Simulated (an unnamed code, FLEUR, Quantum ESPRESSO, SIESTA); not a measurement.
# Code comparison for MgCdS2 (P4/mmm, 4 atoms in the cell)

Self-consistent single point.

```xyz
4
Lattice="3.8077 0.0000 0.0000 0.0000 3.8077 0.0000 0.0000 0.0000 5.3857" Properties=species:S:1:pos:R:3 pbc="T T T"
Mg     1.9038     1.9038     2.6928
Cd     0.0000     0.0000     0.0000
S      0.0000     0.0000     2.6928
S      1.9038     1.9038     0.0000
```

Shared settings, as the unnamed code writes them: kpoints.mp_grid.grid = 5 5 3; magnetization.spin_orbit = true; scf.occupations.method = fixed. Potentials and cutoffs stand in the table.

| code | model | pressure (GPa) | gap on the mesh (eV) | cutoff |
|---|---|---|---|---|
| Quantum ESPRESSO | PBEsol, spin-orbit coupling, PseudoDojo fully relativistic norm-conserving (PBESOL) pseudopotentials | -3.11 | 0.717 | 105 Ry |
| SIESTA | GGA PBEsol with spin-orbit coupling, numerical atomic orbitals DZP, PseudoDojo PBEsol fully relativistic norm-conserving potentials (rewritten from UPF to PSML) | – | 0.850 | grid 350 Ry |
| unnamed code | PBEsol with spin-orbit coupling, PAW files made with PBE | -3.19 | 0.715 | default |
| FLEUR | PBEsol, all-electron FLAPW (FLEUR), scalar-relativistic valence with spin-orbit coupling in second variation | – | 0.730 | Kmax 4.2 1/bohr |

A dash marks a value that a program does not give, or that is left out as unsure.

Gaps are read on the mesh. The unnamed code's pressure is given without its Pulay correction for the finite cutoff; with it, the pressure is -3.15 GPa.

The spread over the programs that give each value: pressure within 0.08 GPa; gap on the mesh within 0.135 eV.

SIESTA uses small atom-centred bases, whose incompleteness enters pressures, forces and empty levels differently from a plane-wave cutoff. FLEUR treats all electrons, but the usual bases taken here (sphere radii, linearisation, local orbitals, empty states) were not tested for convergence, so the values are no reference for the others. In the gap, SIESTA (by 0.134) lies more than 0.12 eV from the median of the plane-wave programs.

The starting cell comes from a database of computed structures (which also holds hypothetical and non-ambient phases and stackings), without a prior relaxation at this level.

Keys are those of the unnamed code.
